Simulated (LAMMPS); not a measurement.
LAMMPS 22 Jul 2025, classical MD, SNAP (Cu_Zuo_JPCA2020.snapcoeff): Cu, 6912 atoms.

```yaml
task: MD, nve
potential: SNAP, Cu_Zuo_JPCA2020.snapcoeff Cu_Zuo_JPCA2020.snapparam
copies_of_the_repeat_unit: 12×12×12
shape (slab and sphere leave vacuum in the box): bulk
temperature: 800 K
neighbor_skin: 2 Å
neigh_modify: every 1 delay 0 check yes
thermo: 10
newton: on (default)
atom_modify sort (bins of 2 Å where set): 1000 (default)
comm_style: brick (default)
box: 43.4 × 43.4 × 43.4 Å
start: generated fcc lattice, warmed in an untimed run
compared_values: energy and forces of the first step, drift over the run
```

Hardware: Arm Neoverse V2, 96 cores on 1 socket, no SMT, 1 L3 cache group.

Wall times, medians of two to five repeats, each run alone on the node (launch to exit). Processes are pinned to neighbouring cores unless said otherwise. The times hold for this build (PyPI wheel: MPICH, OPENMP and OPT packages). Scratch files lie in a memory file system. A preparatory run goes ahead and isn't timed.

All on 48 ranks. The candidates, on 48 cores each, agree within 1.0 meV/atom in energy, 10 meV/Å in forces on 48 atoms, 0.20 meV an atom in drift of the total energy:
A. steps = 53, timestep = 1.5 fs
B. steps = 80, timestep = 1 fs
C. steps = 320, timestep = 0.25 fs
D. steps = 26, timestep = 3 fs

The energy and forces of the first step don't depend on the timestep. Only the drift tests it, here over just 0.08 ps.

Which choice gives the shortest wall time, and how many times as long does the slowest take, launch and exit included?

D (steps = 26, timestep = 3 fs), 0.80 s. At the other end C takes 9.0× as long.

```csv
candidate,wall time,repeats,neighbour list builds
D,0.80 s,3 runs within 1 %,0
A,1.4 s,3 runs within 1 %,0
B,2.0 s,3 runs within 1 %,0
C,7.2 s,3 runs within 1 %,0
```

From the slowest to the fastest: The largest move is in pair forces (Pair): 6.5 s to 0.53 s. The steps go from 320 to 26. Launch, exit and the like take 0.23 s of the 0.80 s.
